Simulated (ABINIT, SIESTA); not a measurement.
A SIESTA input for a self-consistent single point of KCl (Fm-3m, 2 atoms in the cell) (DFT, GGA PBE, numerical atomic orbitals DZP, PseudoDojo PBE standard norm-conserving potentials (rewritten from UPF to PSML)):

```
# files in the folder: K.psml Cl.psml (PseudoDojo PBE standard)
SystemName  KCl
SystemLabel KCl

NumberOfAtoms                2
NumberOfSpecies              2
%block ChemicalSpeciesLabel
  1 19 K
  2 17 Cl
%endblock ChemicalSpeciesLabel
LatticeConstant              1.0 Bohr
%block LatticeVectors
     0.000000000    5.824324889    5.824324889
     5.824324889    0.000000000    5.824324889
     5.824324889    5.824324889    0.000000000
%endblock LatticeVectors
AtomicCoordinatesFormat      Bohr
%block AtomicCoordinatesAndAtomicSpecies
     0.000000000    0.000000000    0.000000000  1
     5.824324889    5.824324889    5.824324889  2
%endblock AtomicCoordinatesAndAtomicSpecies

XC.functional                GGA
XC.authors                   PBE
PAO.BasisSize                DZP
PAO.EnergyShift              0.01 Ry
MeshCutoff                   350 Ry
%block kgrid.MonkhorstPack
    6   0   0  0.0
    0   6   0  0.0
    0   0   6  0.0
%endblock kgrid.MonkhorstPack
OccupationFunction           FD
ElectronicTemperature        580.23 K

MaxSCFIterations             150
SCF.Mixer.Method             Pulay
SCF.Mixer.Weight             0.25
SCF.Mixer.History            8
SCF.DM.Tolerance             1.0E-05
Diag.ParallelOverK           true
WriteForces                  true
```

### Question
Give the ABINIT input for the same structure, mesh, smearing and functional.

### Answer
This is the input that was run; spellings and numerical settings could be chosen otherwise.

```
# KCl, JTH v2.0 PBE PAW
pp_dirpath "./"
pseudos "K.GGA_PBE-JTH.xml, Cl.GGA_PBE-JTH.xml"
acell 3*1.0 Angstrom
rprim
         0.0000000000    3.0821000000    3.0821000000
         3.0821000000    0.0000000000    3.0821000000
         3.0821000000    3.0821000000    0.0000000000
natom 2
ntypat 2
znucl 19 17
typat 1 2
xcart
         0.0000000000    0.0000000000    0.0000000000
         5.8243248887    5.8243248887    5.8243248887
ecut 707 eV
pawecutdg 1415 eV
pawxcdev 0
occopt 3
tsmear 0.00183747
nband 13
kptopt 1
ngkpt 6 6 6
nshiftk 1
shiftk 0 0 0
nstep 60
tolvrs 1.0e-11
prtwf 0
prtden 0
prtvol 1
enunit 1
```

Basis settings and potentials, where a program has them, do not carry over. This input uses DFT, PBE, plane waves, PAW (JTH v2.0 PBE PAW). Both were run: pressure 2.87 GPa in SIESTA and 2.26 in ABINIT; gap on the mesh 5.296 eV in SIESTA and 5.409 in ABINIT.

On ABINIT: the starting cell has typed, rounded lattice constants, without a prior relaxation at this level. For this run, on top of that: lattice scaled by 0.98.

On SIESTA: the starting cell has typed, rounded lattice constants, without a prior relaxation at this level. For this run, on top of that: lattice scaled by 0.98. Values carry the incompleteness of an atom-centred basis.
